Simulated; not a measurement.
**Cd(S,Se): Cd₂SSe**

A 16-atom cell of Cd(S,Se) started in the wurtzite structure, site fractions S 0.500, Se 0.500, short-range order -0.33 among the nearest mixed sites of the first mixed sublattice (0 is random, a negative value favours unlike neighbours), space group Pmc2_1 at the end, an ordered arrangement that its symmetry holds.

The mixing enthalpy is taken against the end members in the wurtzite type, relaxed in the same cell and mesh.

Values marked by level come from PBE (plane waves to 420 eV, PAW); PBE with spin-orbit coupling (plane waves to 420 eV, PAW). Geometries and values that name no level are of the first. Values not marked SOC have no spin–orbit coupling; PBE gaps are too small against experiment. Its k-point mesh 3×4×4, Fermi–Dirac width 0.01 eV.

```
Item                                                                                                    Value
----------------------------------------------------------  -------------------------------------------------
volume per atom                                                                                      27.83 Å³
Cd–Se bonds (within 1.22 times the sum of covalent radii)        2.674 Å on average, from 2.668 to 2.683 (16)
Cd–S bonds (within 1.22 times the sum of covalent radii)         2.576 Å on average, from 2.569 to 2.580 (16)
mixing enthalpy per site of the mixed sublattice                                                        8 meV
departure of the mean lattice parameter from Vegard's line  under 0.15 %, inside the noise of the relaxations
PBE gap over the mesh and listed points off it                                                        0.77 eV
PBE+SOC gap over the mesh and listed points off it                                                    0.72 eV
gap bowing from this cell (PBE)                                                                        0.2 eV
```

```yaml
crystal:
  lattice:
    - [8.57671, 0.00001, -0.00011]
    - [0.00001, 7.42724, 0.00007]
    - [-0.00009, 0.00007, 6.98905]
  atoms:
    - { symbol: Cd, position: [0.99971, 0.32475, 0.99136] }
    - { symbol: Cd, position: [0.49976, 0.32480, 0.99138] }
    - { symbol: Cd, position: [0.24966, 0.84172, 0.00826] }
    - { symbol: Cd, position: [0.74970, 0.84166, 0.00821] }
    - { symbol: Cd, position: [0.24961, 0.15766, 0.50831] }
    - { symbol: Cd, position: [0.74960, 0.15781, 0.50824] }
    - { symbol: Cd, position: [0.49978, 0.67467, 0.49133] }
    - { symbol: Cd, position: [0.99970, 0.67466, 0.49132] }
    - { symbol: Se, position: [0.99965, 0.33107, 0.37523] }
    - { symbol: Se, position: [0.49960, 0.33109, 0.37524] }
    - { symbol: S, position: [0.24971, 0.83472, 0.37652] }
    - { symbol: S, position: [0.74971, 0.83479, 0.37650] }
    - { symbol: S, position: [0.24972, 0.16469, 0.87656] }
    - { symbol: S, position: [0.74971, 0.16469, 0.87653] }
    - { symbol: Se, position: [0.49967, 0.66836, 0.87522] }
    - { symbol: Se, position: [0.99969, 0.66833, 0.87520] }
```
